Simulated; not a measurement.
SnTe: energy against volume

SnTe (rock salt, Fm-3m, 32.911 Å³/atom and stress up to 0.01 GPa in the relaxed cell, cube axes along x, y and z) under an equal strain ε along all three axes. PBE in a plane-wave DFT program (PAW, default set), 420 eV, 13×13×13 Γ-centred mesh, Fermi-Dirac smearing 0.05 eV; ions are relaxed, or left where forces stay under 0.02 eV/Å, within the symmetry of each cell.

Here V stands for volume and E for E less E0.

```
volume (Å³/atom)  E less E0 (meV/atom)  pressure (GPa)
----------------  --------------------  --------------
30.037                               ?               ?
30.975                           16.10            2.81
31.452                            8.92            2.03
31.933                            3.91            1.31
32.419                            0.97            0.63
32.911                            0.00            0.00
33.407                            0.90           -0.58
33.908                            3.58           -1.13
34.414                            7.96           -1.63
34.925                           13.93           -2.11
```

Fit E of the 9 rows that show it with the third-order Birch-Murnaghan form, a cubic in V^(-2/3). With u = V^(-2/3) - 0.0974, the rows have u = 0.0039894, 0.0029617, 0.0019513, 0.0009559, -0.0000268, -0.0009930, -0.0019450, -0.0028830, -0.0038072. Least squares gives E = 0.001 + 71.6·u + 986717·u² + 1769627·u³. Residuals (row less fit): -0.003, 0.006, -0.001, -0.003, 0.000, -0.001, -0.001, 0.007, -0.003; standard error 0.005 (degrees of freedom: 5). Its minimum lies at u = -0.0000363, so V0 = (0.0973637)^(-3/2) = 32.92. There d²E/du² = 1973000 and d³E/du³ = 1.062e7, so B0 = (4/9) × 32.92^(-7/3) × 1973000 × 0.160218 = 40.5 GPa (the last factor turns the table's units into GPa).

Q: Predict the withheld E at V = 30.037 from the fit, and compare with the calculation.

A: u = 0.0060893, so E = 0.001 + 71.6 × 0.0060893 + 986717 × 0.0060893² + 1769627 × 0.0060893³ = 37.424 meV/atom. The calculation gives 37.49 meV/atom, 0.066 meV/atom above the prediction (0.2 % of the calculated value). The row lies outside the fitted rows, so this is an extrapolation. The scatter of the fitted rows lies at the last printed digit.

Spin-orbit coupling is left out, which can shift these values for the heavy elements here. Other structures, which can take over under pressure, weren't tried. The same form fitted to the pressure column gives B0' = 4.4. SnTe stands in this structure, which distorts at low temperature. Rows are the converged runs of the series near zero and its far end; series whose fitted rows scatter by over a few per cent of the range, as at a crossing or softening among them, aren't shown in this form.
